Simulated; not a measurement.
Relaxation of the outer planes of the (221) surface of ScAl3 in its 1x1 cell (cut with top plane 2 Al, bottom plane 2 Al), outermost plane spacing 0.68 Å in the ideal cut (one of several cuts of this face), with 2 Al a cell over the bulk's ratio.

Computed with PBE (plane waves to 420 eV, PAW).

Model: 30-atom slab, Al23Sc7, 9.6 Å thick at the start (thin: gaps and levels are the slab's own), 7x5x1 mesh, Fermi-Dirac 0.1 eV, dipole correction, all atoms relaxed; held to the part of the start's symmetry that mesh and held atoms allow; no spin, no spin-orbit, no U.

```
plane    atoms  bulk spacing to the next (Å)  relaxed spacing (Å)  change (%)         rumpling (Å)
-----  -------  ----------------------------  -------------------  ----------  -------------------
1         2 Al                         0.684                    …           …                 0.00
2      Sc + Al                         0.684                0.615       -10.1  0.21 (Al outermost)
```

### Question
What belongs in the gaps?

### Answer

- 1, relaxed spacing (Å): 0.531
- 1, change (%): -22.5
